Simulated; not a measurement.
# A self-consistent single point of a (110) slab of TiAl (cut from a parent of space group no. 123; 8 atoms in the cell) with the unnamed code

Method of the run: revPBE, default PAW files made with PBE (plane waves; the unnamed code).

Input:

Unnamed-code input:
```yaml
# AlTi
crystal:
  lattice:
    - [4.066420, 0.000000, 0.000000]
    - [0.000000, 3.975001, 0.000000]
    - [0.000000, 0.000000, 19.962500]
  atoms:
    - { symbol: Ti, position: [0.498308, 0.259357, 0.349982] }
    - { symbol: Ti, position: [0.502568, 0.743077, 0.450496] }
    - { symbol: Ti, position: [0.499190, 0.252984, 0.549652] }
    - { symbol: Ti, position: [0.500467, 0.742754, 0.648347] }
    - { symbol: Al, position: [-0.000347, 0.752447, 0.351252] }
    - { symbol: Al, position: [0.007468, 0.253266, 0.452755] }
    - { symbol: Al, position: [-0.002036, 0.750768, 0.548340] }
    - { symbol: Al, position: [-0.005617, 0.245347, 0.649176] }
basis:
  ecutwfc: 420.0
kpoints:
  mp_grid: { grid: [6, 6, 1] }
hamiltonian:
  xc: revpbe
  pseudopotentials: { kind: paw }
scf:
  occupations: { method: methfessel_paxton, width: 0.1 }
output:
  forces: true
  eigenvalues: true
  stress: true
```

Output (repeated stretches shortened):

```
Pseudopotentials: kind: paw
Pseudopotential: Ti, paw, valence charge 12
Pseudopotential: Al, paw, valence charge 3
Crystal: 8 atoms, lattice volume = 322.674 Å³
Basis set: ecut = 420 eV, 6327 PW (Γ), exchange–correlation on 60×54×270 points (8 copies of the dense FFT grid, shifted against one another)
Bands: 38, of which v1, the nominal top of the filled ones, is band 30 counted from 1 (29 counted from 0)
Symmetry: 1 space group operations
Space group: P1 (ITA 1), of the structure as read, at distance tolerance 6.9e-5 Å
k-points: 20 of 36 (time reversal used)
PAW frozen core: Ti, regenerated for the run's functional, and the local potential with it
PAW frozen core: Al, regenerated for the run's functional, and the local potential with it
Initial density: superposition of atomic densities (neutral atoms: chi_scale 0, normalization atom), corrected by the library's trained network
Initial wavefunctions: pseudopotential atomic-orbital guess
Eigensolver: davidson
Functional: x = revpbe(κ = 1.245, μ = 0.2195149727645171), c = pbe(β = 0.06672455060314922)
SCF iter   1: F=—  HF=-12169.641189 eV  |F-HF|=—  |Δ(HF+E_count)|=         —  Δρ=4.39e-3  dr2=3.48e-1  ethr=1.77e-3  ⟨swp⟩=7.4  Hψ=3506  notcnv=0
all-band conjugate gradients solve this SCF's bands
preconditioner: auto → LDOS
SCF iter   2: F=—  HF=-12169.628907 eV  |F-HF|=—  |Δ(HF+E_count)|=   1.23e-2  S|Δr|=    0.00e0  Δρ=1.75e-3  dr2=2.22e-2  ethr=5.79e-4  ⟨swp⟩=2.0  Hψ=1012  notcnv=0  defer=34
SCF iter   3: F=—  HF=-12169.628866 eV  |F-HF|=—  |Δ(HF+E_count)|=   4.13e-5  S|Δr|=    0.00e0  Δρ=7.34e-4  dr2=5.48e-3  ethr=3.70e-5  ⟨swp⟩=2.2  Hψ=1113  notcnv=0  defer=34
SCF iter   4: F=—  HF=-12169.628845 eV  |F-HF|=—  |Δ(HF+E_count)|=   2.03e-5  S|Δr|=    0.00e0  Δρ=2.54e-4  dr2=6.31e-4  ethr=9.14e-6  ⟨swp⟩=1.7  Hψ=794  notcnv=0  defer=34
SCF iter   5: F=—  HF=-12169.628869 eV  |F-HF|=—  |Δ(HF+E_count)|=   2.33e-5  S|Δr|=    0.00e0  Δρ=6.26e-5  dr2=2.18e-5  ethr=1.05e-6  ⟨swp⟩=2.0  Hψ=880  notcnv=0  defer=34
SCF iter   6: F=—  HF=-12169.629116 eV  |F-HF|=—  |Δ(HF+E_count)|=   2.47e-4  S|Δr|=    0.00e0  Δρ=2.06e-5  dr2=2.57e-6  ethr=3.63e-8  ⟨swp⟩=2.3  Hψ=1040  notcnv=0  defer=21
SCF iter   7: F=-12169.629117 eV  HF=-12169.629117 eV  |F-HF|=2.22e-8  |Δ(HF+E_count)|=   1.17e-6  S|Δr|=    0.00e0  Δρ=3.57e-6  dr2=5.27e-8  ethr=1.67e-10  ⟨swp⟩=13.2  Hψ=4147  notcnv=0
SCF 1 converged in 7 iterations: F = -12169.629117 eV  dr2 = 5.27e-8
SCF converged after 7 iterations
Stability not checked (fill_not_monotonic)
Free energy (F): -12169.629117 eV
Harris-Foulkes:  -12169.629117 eV  (|F-HF|=2.22e-8)
Internal energy: -12169.625381 eV  (E = F + TS)
E sigma→0 (E₀):  -12169.628183 eV
Entropy (-TS):   -0.003736 eV (-0.467 meV/atom)
Fermi energy:    2.203505 eV
Step filling:    the computed levels leave a gap of 0.0097 eV = 0.1 smearing widths
--- Per-component energies (eV) ---
  E_band       = -1186.975035
  E_kinetic    = 1176.270118
  E_local      = -29124.570321  (includes V_loc(G=0)·N_el)
  E_nonlocal   = 74.696475
  E_hartree    = 13991.982593
  E_xc         = -546.261303
  E_vxc        = -598.310990  (∫ρ·V_xc dr)
  E_paw        = -6082.055984  (= ΣΔE_a)
  E_vpaw       = -699.038057  (= ΣTr[D̂ρ^β])
  E_aug_tail   = 0.000523  (compensation charges beyond the density's cutoff)
  E_ewald      = 8340.521141
  E_core_change = -0.208623  (= ΣΔE_core)
  E_smearing   = -0.003736  (= −TS)
  E_closure    = 0.000000  (closes the sum)
  Σ components = -12169.629117   (vs F -12169.629117, Δ=0.00e0)
--- Forces (eV/Å), atoms counted from 1 ---
  atom   1  Ti     0.09694917    -0.19903773     0.35115250
  atom   2  Ti    -0.05003615     0.39859357    -0.21686759
  atom   3  Ti     0.05781685    -0.24334338     0.18071188
  atom   4  Ti    -0.12167239     0.13734172    -0.11300959
  atom   5  Al     0.02000475     0.06634750    -0.08605031
  atom   6  Al    -0.23620791    -0.14078042    -0.76815958
  atom   7  Al     0.08890309    -0.02311923     0.59861751
  atom   8  Al     0.14424300     0.00400006     0.05360250
  max |Σ_I F_I| component: 2.68e-6 eV/Å
--- Stress (GPa, compression-positive) ---
       -0.441500       0.002063       0.066942
        0.002063      -1.999898       0.145516
        0.066942       0.145516       0.359600
  P = ⅓ Tr σ = -0.6939 GPa (-6.939 kbar)
  The stress holds the Pulay correction. Without it, at fixed plane waves, as pw.x and ABINIT print it: P = -0.7125 GPa
--- Band table (eV; the first three rows and the last of 20) ---
  k-point 0: bands = ["-54.9003", "-54.8563", "-54.4265", "-54.3611", "-31.2674", "-31.2223", "-31.0599", "-31.0572", "-31.0248", "-31.0222", "-30.7854", "-30.7233", "-30.6837", "-30.6390", "-30.4606", "-30.4380", "-6.4198", "-4.9341", "-3.0867", [...]
  k-point 1: bands = ["-54.8997", "-54.8556", "-54.4230", "-54.3653", "-31.2698", "-31.2254", "-31.0656", "-31.0563", "-31.0295", "-31.0237", "-30.7821", "-30.7274", "-30.6913", "-30.6428", "-30.4544", "-30.4274", "-6.1488", "-4.6715", "-2.8348", [...]
  k-point 2: bands = ["-54.8987", "-54.8543", "-54.4136", "-54.3758", "-31.2747", "-31.2312", "-31.0794", "-31.0545", "-31.0408", "-31.0216", "-30.7732", "-30.7381", "-30.7014", "-30.6550", "-30.4363", "-30.4135", "-5.3550", "-3.9038", "-2.4970", [...]
  k-point 19: bands = ["-54.8978", "-54.8533", "-54.4055", "-54.3836", "-31.2756", "-31.2340", "-31.0819", "-31.0645", "-31.0470", "-31.0315", "-30.7783", "-30.7598", "-30.6992", "-30.6644", "-30.4202", "-30.4124", "-3.3398", "-3.3288", "-2.3823", [...]
```

The run converged in 7 iterations.

The starting cell comes from a database of computed structures (which also holds hypothetical and non-ambient phases and stackings), without a prior relaxation at this level. The slab is cut from that crystal, and its faces are unrelaxed. Its atoms were displaced at random. Spin polarisation is off.
